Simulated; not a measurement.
Worked sum: formation energy of NaC16 (Cm) from the elements

This concerns the formation energy of NaC16 (Cm) from the elements. Reaction: Na (bcc) + 16 C (graphite) → NaC16 (Cm). Negative: the products are lower in energy. The value is per atom of the solid.

NaC16 (Cm), 17 atoms in the cell; this is a structure built by hand that this text hasn't matched to a measured one. Conventional cell: a = 8.576 Å, b = 4.952 Å, c = 8.050 Å, α = γ = 90.00°, β = 100.36°.

Setting: static, neutral cells (PAW) whose structures rest at the PBE+D3(BJ) level. The program runs with its default PAW set. Other levels take these structures. The lattices are those relaxed with PBE+D3(BJ), so at other levels the solids can be strained, which adds to the spread. Larger cells are relaxed on a coarser mesh till forces fall under 0.03 eV/Å, which some starts already meet.

Total energies of the cells in eV, at zero smearing width. They compare only within one column; the weights balance every element.

| cell | atoms | weight | PBE+D3(BJ) | LDA |
|---|---|---|---|---|
| NaC16 (Cm) | 17 | +1 | -5503.50248 | -5354.40003 |
| Na (bcc) | 1 | −1 | -1486.57752 | -1466.60755 |
| C (graphite) | 4 | −4 | -1004.33912 | -971.91362 |

PBE+D3(BJ): (-5503.50248) − (-1486.57752) − 4 × (-1004.33912) = 0.432 eV; dividing by 17 atoms gives 0.03 eV/atom.

LDA: (-5354.40003) − (-1466.60755) − 4 × (-971.91362) = -0.138 eV; dividing by 17 atoms gives -0.01 eV/atom.

What follows from the PBE+D3(BJ) value: A formula unit of NaC16 has 17 atoms, so it forms with 0.0254 × 17 = 0.432 eV, or 41.7 kJ/mol at 96.485 kJ/mol per eV.
